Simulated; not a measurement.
# Effect of two layers a cell, second turned by 180° and not shifted, start P6_3/mmc on Bi2Se3

Take Bi2Se3 in the Bi2Te3 type structure (space group R-3m, No. 166; a = 4.145 Å, c = 29.268 Å (hexagonal axes)) as the base.

One thing is altered: the layers are restacked (two layers a cell, second turned by 180° and not shifted, start P6_3/mmc; a/√3 is a third of the long diagonal of a hexagonal layer's cell, and shifts in brackets are in units of the in-plane vectors) and relaxed.

The values are results of Kohn–Sham DFT with the r2SCAN+rVV10 functional, run with PAW and 500 eV plane waves, spin-orbit coupling left out, earlier PAW set, not measurements. Settings: 9×9×2 k-points, 0.05 eV Fermi–Dirac smearing, for the changed cell.

| quantity | base | changed | shift |
|---|---|---|---|
| volume per atom | 29.03 Å³ | 31.63 Å³ | +2.60 Å³ |
| density | 7.49 g/cm³ | 6.88 g/cm³ | -0.616 g/cm³ |
| shortest interatomic distance | 2.853 Å | 2.848 Å | -0.005 Å |
| energy relative to the base (σ→0) | 0 meV/atom | +25 meV/atom | +25 meV/atom |
| band gap | 0.60 eV | 0.92 eV | +0.32 eV |
| gap character (in this cell's own zone, which can be folded) | direct at Γ | indirect, Γ–M (43 % along) → Γ | – |

Final structure:

```
CELL_PARAMETERS angstrom
      4.12637     0.00000     0.00000
     -2.06319     3.57354     0.00000
      0.00000     0.00000    21.44945
ATOMIC_POSITIONS crystal
  Se 0.66667 0.33333 0.33670
  Bi 0.33333 0.66667 0.40947
  Se 0.00000 0.00000 0.50000
  Bi 0.66667 0.33333 0.59053
  Se 0.33333 0.66667 0.66330
  Se 0.33333 0.66667 0.83670
  Bi 0.66667 0.33333 0.90947
  Se 0.00000 0.00000 0.00000
  Bi 0.33333 0.66667 0.09053
  Se 0.66667 0.33333 0.16330
```

Spin-orbit coupling, missing from the scalar runs, can matter with Bi. Stability against distortions was not tested. k-point labels follow each cell's own Brillouin zone.
